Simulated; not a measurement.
```yaml
crystal:
  lattice:
    - [15.50000, 0.00000, 0.00000]
    - [0.00000, 17.00000, 0.00000]
    - [0.00000, 0.00000, 2.53950]
  atoms:
    - { symbol: C, position: [0.41962, 0.47453, 0.00000] }
    - { symbol: C, position: [0.41962, 0.52547, 0.50000] }
    - { symbol: C, position: [0.50000, 0.36964, 0.50000] }
    - { symbol: C, position: [0.50000, 0.42028, 0.00000] }
    - { symbol: C, position: [0.50000, 0.57972, 0.50000] }
    - { symbol: C, position: [0.50000, 0.63036, 0.00000] }
    - { symbol: C, position: [0.58038, 0.47453, 0.00000] }
    - { symbol: C, position: [0.58038, 0.52547, 0.50000] }
    - { symbol: H, position: [0.36126, 0.43707, 0.00000] }
    - { symbol: H, position: [0.36126, 0.56293, 0.50000] }
    - { symbol: H, position: [0.44284, 0.33081, 0.50000] }
    - { symbol: H, position: [0.55716, 0.33081, 0.50000] }
    - { symbol: H, position: [0.44284, 0.66919, 0.00000] }
    - { symbol: H, position: [0.55716, 0.66919, 0.00000] }
    - { symbol: H, position: [0.63874, 0.43707, 0.00000] }
    - { symbol: H, position: [0.63874, 0.56293, 0.50000] }
```

These are PBE (plane waves to 420 eV, PAW) values and carry that method's errors. Mesh 1×1×12. No spin polarisation. Periodic along z alone, with about 11 Å of vacuum beside it. An idealised model, cut from the bulk lattice. It keeps the symmetry and period of its start, so it need not be a minimum against all distortions.

**Question.** Tabulate the two highest filled and two lowest empty levels along the axis, from the valence top.

**Answer.** 
```csv
k (2π/c),v2 (eV),v1 (eV),c1 (eV),c2 (eV)
0.000,-0.88,0.00,–,–
0.042,-0.86,-0.14,–,–
0.083,-0.86,-0.53,–,–
0.125,-1.03,-0.92,–,–
0.167,-1.12,-1.07,–,–
0.208,-1.29,-1.13,–,–
0.250,-1.59,-1.18,–,–
0.292,-1.94,-1.27,–,–
0.333,-2.31,-1.41,–,–
0.375,-2.65,-1.60,–,–
0.417,-2.89,-1.84,–,–
0.458,-2.67,-2.12,–,–
0.500,-2.40,-2.40,–,–
```
A dash stands for levels within 1 eV of the vacuum level or above it.
